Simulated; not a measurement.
Response to strain in SiS2

The reference is SiS2 (space group I-42d, No. 122).

```
CELL_PARAMETERS angstrom
     -2.82540     2.82540     4.35953
      2.82540    -2.82540     4.35953
      2.82540     2.82540    -4.35953
ATOMIC_POSITIONS crystal
  Si 0.75000 0.25000 0.50000
  Si 0.00000 0.00000 0.00000
  S  0.08871 0.12500 0.46371
  S  0.87500 0.33871 0.96371
  S  0.66129 0.62500 0.53629
  S  0.37500 0.91129 0.03629
```

Cartesian axes are those of the cell as printed.

Strains are applied to the cell and any free atomic positions relax; under biaxial strain the out-of-plane vector relaxes too.

Levels (PAW): PBE (420 eV, spin-orbit coupling left out); r2SCAN (500 eV, no spin-orbit coupling).

The base cell above is that of PBE; each level relaxes its own structures.

```json
[
 {"case": "biaxial strain −1.71 %, plane normal [001], relaxed out of plane", "band gap, PBE": "3.19 eV", "band gap, r2SCAN": "3.43 eV"},
 {"case": "uniaxial strain ε_yy = +0.69 %", "band gap, PBE": "3.27 eV", "band gap, r2SCAN": "___"},
 {"case": "strain tensor (xx, yy, zz, yz, xz, xy) = (+2.14, −0.37, −2.02, +1.33, −0.10, +0.53) %", "band gap, PBE": "3.30 eV", "band gap, r2SCAN": "___"}
]
```

Q: Some entries are withheld; estimate them.

A: 
- uniaxial strain ε_yy = +0.69 %, band gap, r2SCAN: 3.56 eV
- strain tensor (xx, yy, zz, yz, xz, xy) = (+2.14, −0.37, −2.02, +1.33, −0.10, +0.53) %, band gap, r2SCAN: 3.57 eV

PBE lies below r2SCAN in every row, by roughly 0.2 to 0.3 eV. They put the cases in the same order.

No phonon test of stability was made.
